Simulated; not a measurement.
Gap of an H-capped wurtzite CdS nanowire along [0001], 12 atoms a period besides the caps at several levels, all on one geometry.

Levels: PBE (plane waves to 420 eV, PAW); PBE with spin-orbit coupling run with an electronic-structure code; r2SCAN (plane waves to 500 eV, PAW). Unmarked values and the geometry are of the first. Mesh 1×1×6. No spin polarisation. It repeats along c; a and b span vacuum. An idealised model, cut from the bulk lattice. Symmetry and one short period hold its shape; lower forms weren't sought.

```json
[
 {"level": "PBE", "gap (eV)": "3.91"},
 {"level": "PBE+SOC", "gap (eV)": "___"},
 {"level": "r2SCAN", "gap (eV)": "4.43"}
]
```

Q: Some entries are withheld; supply them.

A: 
- PBE+SOC, gap (eV): 3.89
